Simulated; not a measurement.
Fe3Pt: biaxial strain −4.17 %, plane normal [111], relaxed out of plane

Take Fe3Pt in the Cu3Au type structure (space group Pm-3m, No. 221; a = 3.6692 Å; ferromagnetic; relaxed with 0.1 eV smearing) as the base. Axes: x, y, z lie along the cube axes.

It is then changed as follows: compressive biaxial strain of 4.17 % in the plane normal to [111], as in epitaxy on a mismatched substrate; the out-of-plane cell vector and the atoms relax.

The values are results of PBEsol (plane waves to 420 eV, PAW, scalar-relativistic without spin-orbit coupling), not measurements. Γ-centred 16×16×16 mesh, Fermi–Dirac width 0.1 eV.

The volume per atom falls by 0.834 Å³ to 11.51 Å³ and the space group changes from Pm-3m (No. 221) to R-3m (No. 166). The shortest interatomic distance falls by 0.108 Å (2.594 Å → 2.486 Å) and the energy increases by 55 meV/atom. The pressure (mean of the normal stresses, compression positive) goes from zero to 12.3 GPa and the band gap remains zero. The magnetic state is still ferromagnetic and the largest site moment decreases by 0.47 μB, from 2.55 μB to 2.08 μB. The out-of-plane strain comes out as +1.53 % and the ratio −ε⊥/ε∥ is 0.37.

The magnetic state is the one reached from the starting moments; the real material's order can differ, and small cells can't hold many antiferromagnetic ones. Stability against distortions was not tested.

The program is a quantum-chemistry and plane-wave code.
